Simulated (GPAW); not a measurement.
# How a calculation on TlS (I4/mcm, 8 atoms in the cell) responds to its settings

```cif
data_S8Tl8
_chemical_formula_sum 'Tl8 S8'
_space_group_name_H-M_alt 'I4/mcm'
_space_group_IT_number 140
_space_group_name_Hall '-I 4 2c'
_cell_length_a 7.78600
_cell_length_b 7.78600
_cell_length_c 6.80000
_cell_angle_alpha 90.000
_cell_angle_beta 90.000
_cell_angle_gamma 90.000
loop_
_atom_site_label
_atom_site_type_symbol
_atom_site_symmetry_multiplicity
_atom_site_Wyckoff_symbol
_atom_site_fract_x
_atom_site_fract_y
_atom_site_fract_z
_atom_site_occupancy
Tl1 Tl 4 b 0.00000 0.50000 0.25000 1
Tl2 Tl 4 a 0.00000 0.00000 0.25000 1
S1 S 8 h 0.32100 0.17900 0.00000 1
```
(The calculation used a cell of 8 atoms; values per cell refer to that cell.)

Base run A: LDA (Perdew-Wang 92), GPAW PAW datasets LDA (gpaw-data 1.0.1) run with GPAW 25.7.0, self-consistent single point.

Its settings: mode = pw; ecut = 600 eV; xc = LDA; kpts = 3 3 3; mesh shift (steps) = 0 0 0; occupations.name = fermi-dirac; occupations.width = 0.1 eV; nbands = -14; convergence.forces = 0.001 eV/Å; symmetry.symmorphic = false; symmetry.tolerance = 0.0005; maxiter = 150.

The starting cell comes from a database of published, mostly measured structures (it also holds non-ambient and calculated ones), without a prior relaxation at this level. Spin-orbit coupling is off. Gaps are read only at the points of the coarse 3 × 3 × 3 mesh, which can miss the band edges, so they are upper bounds to each functional's gap. In the base run, with a pressure of about -4 GPa the cell is away from its equilibrium volume at this level.

A dash stands where there is no value to compare (another energy zero or no entropy term, no result, no spin, no clean gap, or a mesh too coarse for one). Total energies depend on the potentials, the functional and any Hubbard or dispersion term, so they are compared only between runs that share all of them.

Run A gave: pressure (GPa) -3.50; largest force (eV/Å) 0.499.

Runs:
- B: xc: LDA → PBEsol; nbands: -14 → -6; convergence.bands: default → -4; potentials: GPAW PAW datasets PBEsol (made by gpaw-setup) [PBEsol]
- C: xc: LDA → BLYP; nbands: -14 → -6; convergence.bands: default → -4; potentials: GPAW PAW datasets BLYP (made by gpaw-setup) [BLYP]
- D: xc: LDA → MGGA_X_R2SCAN+MGGA_C_R2SCAN; nbands: -14 → -6; convergence.bands: default → -4; potentials: GPAW PAW datasets PBE (gpaw-data 1.0.1) [r2SCAN]
- E: xc: LDA → vdW-DF2 (libvdwxc); nbands: -14 → -6; convergence.bands: default → -4; potentials: GPAW PAW datasets PBE (gpaw-data 1.0.1) [vdW-DF2]
- F: xc: LDA → vdW-DF-cx (libvdwxc); nbands: -14 → -6; convergence.bands: default → -4; potentials: GPAW PAW datasets PBE (gpaw-data 1.0.1) [vdW-DF-cx]

Q: What does run C change against A?

A: The pressure goes from -3.50 to 5.19 GPa and the largest force goes from 0.499 to 0.061 eV/Å.

Q: What does run B change against A?

A: The pressure goes from -3.50 to -1.73 GPa and the largest force goes from 0.499 to 0.403 eV/Å.

| run | pressure (GPa) | largest force (eV/Å) | gap on the mesh (eV) |
|---|---|---|---|
| A | -3.50 | 0.499 | 0.915 |
| B | -1.73 | 0.403 | 0.947 |
| C | 5.19 | 0.061 | 1.014 |
| D | -0.02 | 0.443 | 1.192 |
| E | 6.59 | 0.334 | 1.009 |
| F | -0.80 | 0.158 | 0.970 |

Left out of this page: 3 runs of the series held back from this collection.
